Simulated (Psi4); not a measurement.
Psi4 1.11, HF/def2-svp, scf_type pk: Al(H)(Me)(OMe) (C[O][AlH][CH3]), 11 atoms. The geometry is a generated start, not checked to be a minimum at this level.

| Item | Result |
|---|---|
| task | energy |
| method | scf |
| basis | def2-svp |
| memory | 7 GB |
| e_convergence | 1e-08 |
| d_convergence | 1e-07 |
| guess | auto, which took SAD (default) |
| diis_max_vecs | 10 (default) |
| scf_initial_accelerator | adiis (default) |
| basis functions | 95 |

```xyz
11

Al    -0.7148     0.4683     0.4992
H     -2.1891     0.4724     0.9093
C      0.5596     1.8880     1.0844
H      0.8114     1.8125     2.1464
H      0.1374     2.8880     0.9506
H      1.5056     1.8591     0.5316
O     -0.3207    -0.8184    -0.4548
C     -0.0095    -1.9226    -1.2557
H     -0.2298    -1.6994    -2.3029
H      1.0509    -2.1604    -1.1604
H     -0.6011    -2.7877    -0.9478
```

The reference run uses exact four-centre integrals (scf_type = pk). One run each, on a shared machine, so no times are given.

Settings tried, all else as in the reference:
- scf_type = mem_df
- scf_type = dfdirj+cosx, cosx_radial_points_final = 25, cosx_spherical_points_final = 50
- scf_type = cd, cholesky_tolerance = 0.0001 (default)
- scf_type = cd, cholesky_tolerance = 0.001
- scf_type = cd, cholesky_tolerance = 1e-05
- scf_type = cd, cholesky_tolerance = 1e-06
- scf_type = dfdirj+cosx, cosx_radial_points_final = 75, cosx_spherical_points_final = 302
- scf_type = dfdirj+cosx
- scf_type = dfdirj+cosx, cosx_radial_points_final = 50, cosx_spherical_points_final = 194
- scf_type = dfdirj+snlink
- scf_type = dfdirj+link
- scf_type = cd, cholesky_tolerance = 0.01

Which of these stay within 0.10 meV/atom in energy of the reference run?

Within it: scf_type = cd, cholesky_tolerance = 1e-06; scf_type = cd, cholesky_tolerance = 1e-05; scf_type = dfdirj+cosx, cosx_radial_points_final = 75, cosx_spherical_points_final = 302. At the edge (between 0.75 and 1.33 times the tolerance): scf_type = dfdirj+cosx, cosx_radial_points_final = 50, cosx_spherical_points_final = 194. Outside: scf_type = dfdirj+cosx; scf_type = mem_df; scf_type = dfdirj+link; scf_type = dfdirj+snlink; scf_type = cd, cholesky_tolerance = 0.0001 (default); scf_type = cd, cholesky_tolerance = 0.001; scf_type = dfdirj+cosx, cosx_radial_points_final = 25, cosx_spherical_points_final = 50; scf_type = cd, cholesky_tolerance = 0.01.

| setting | energy against the reference |
|---|---|
| scf_type = cd, cholesky_tolerance = 1e-06 | +0.023 meV/atom |
| scf_type = cd, cholesky_tolerance = 1e-05 | +0.031 meV/atom |
| scf_type = dfdirj+cosx, cosx_radial_points_final = 75, cosx_spherical_points_final = 302 | +0.032 meV/atom |
| scf_type = dfdirj+cosx, cosx_radial_points_final = 50, cosx_spherical_points_final = 194 | +0.11 meV/atom |
| scf_type = dfdirj+cosx | +0.16 meV/atom |
| scf_type = mem_df | +0.17 meV/atom |
| scf_type = dfdirj+link | −0.30 meV/atom |
| scf_type = dfdirj+snlink | −0.30 meV/atom |
| scf_type = cd, cholesky_tolerance = 0.0001 (default) | −0.62 meV/atom |
| scf_type = cd, cholesky_tolerance = 0.001 | +4.0 meV/atom |
| scf_type = dfdirj+cosx, cosx_radial_points_final = 25, cosx_spherical_points_final = 50 | +14 meV/atom |
| scf_type = cd, cholesky_tolerance = 0.01 | +90 meV/atom |

Total energies are compared; such shifts often cancel in part in energy differences. The DFDIRJ builders fit J, which adds its shift to that of exchange. Psi4 runs the final COSX grid once, on the density of the start grid. Also tried and not ranked: scf_type = direct (same energy as a listed run). The tolerance is a choice made for this comparison.
